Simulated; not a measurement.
A set of related cells and their Bader charge of Si.

Cell A: a periodic stack of composition Ga4Si7P5, 3.22 g/cm³, strained in plane, with a, b and their angle held at those of Si (diamond, Fd-3m); spin state with PBE: run without spin, k-point mesh 12×12×2.
```
CELL_PARAMETERS angstrom
      3.86787     0.00000     0.00000
      0.00000     3.86787     0.00000
      0.00000     0.00000    21.71105
ATOMIC_POSITIONS crystal
  P  0.00000 0.00000 0.99528
  Ga 0.50000 0.00000 0.05966
  P  0.50000 0.50000 0.12265
  Ga 0.00000 0.50000 0.18661
  P  0.00000 0.00000 0.25030
  Ga 0.50000 0.00000 0.31400
  P  0.50000 0.50000 0.37795
  Ga 0.00000 0.50000 0.44094
  P  0.00000 0.00000 0.50533
  Si 0.50000 0.00000 0.56379
  Si 0.50000 0.50000 0.62540
  Si 0.00000 0.50000 0.68763
  Si 0.00000 0.00000 0.75030
  Si 0.50000 0.00000 0.81298
  Si 0.50000 0.50000 0.87520
  Si 0.00000 0.50000 0.93682
```

Cell B: a periodic stack of composition Ga5Si7P4, 3.32 g/cm³, strained in plane, with a, b and their angle held at those of Si (diamond, Fd-3m); spin state with PBE: run without spin, k-point mesh 12×12×2.
```yaml
crystal:
  lattice:
    - [3.86787, 0.00000, 0.00000]
    - [0.00000, 3.86787, 0.00000]
    - [0.00000, 0.00000, 22.39604]
  atoms:
    - { symbol: Ga, position: [0.00000, 0.00000, 0.00243] }
    - { symbol: P, position: [0.50000, 0.00000, 0.06427] }
    - { symbol: Ga, position: [0.50000, 0.50000, 0.12664] }
    - { symbol: P, position: [0.00000, 0.50000, 0.18847] }
    - { symbol: Ga, position: [0.00000, 0.00000, 0.25030] }
    - { symbol: P, position: [0.50000, 0.00000, 0.31214] }
    - { symbol: Ga, position: [0.50000, 0.50000, 0.37396] }
    - { symbol: P, position: [0.00000, 0.50000, 0.43633] }
    - { symbol: Ga, position: [0.00000, 0.00000, 0.49818] }
    - { symbol: Si, position: [0.50000, 0.00000, 0.56715] }
    - { symbol: Si, position: [0.50000, 0.50000, 0.62739] }
    - { symbol: Si, position: [0.00000, 0.50000, 0.68929] }
    - { symbol: Si, position: [0.00000, 0.00000, 0.75030] }
    - { symbol: Si, position: [0.50000, 0.00000, 0.81132] }
    - { symbol: Si, position: [0.50000, 0.50000, 0.87322] }
    - { symbol: Si, position: [0.00000, 0.50000, 0.93345] }
```

All numbers come from an electronic-structure code, plane waves with PAW, the program's default PAW set, cutoff 420 eV, 500 eV for r2SCAN. The structures are at rest with PBE, within the held lattices; other levels are single points on them. Neutral cells; Fermi-Dirac smearing of at most 0.10 eV in the solids, energies taken to zero width. The lattices are those relaxed with PBE or held as stated, so at other levels the solids can be strained, which adds to the spread. The structures are the rest points that the relaxations reached, not proven lowest. No correction for cell size. A dispersion term ran beside these levels; it doesn't touch the electrons. Electrons of density maxima off the nuclei are shared among the atoms. Mean over the atoms, with the range where they differ; positive means electrons lost.

Question: Predict the Bader charge of Si (e) of each cell with r2SCAN.

Answer: 
```tsv
system	r2SCAN
A	0.23 (0.01 to 0.70)
B	-0.03 (-0.11 to 0.01)
```

With r2SCAN the value of A exceeds that of B by 0.26 e.

Question: How do the other levels compare?

Answer: 
| cell | PBE |
|---|---|
| A | 0.21 (0.01 to 0.65) |
| B | -0.03 (-0.10 to 0.00) |

With PBE the value of A exceeds that of B by 0.24 e.
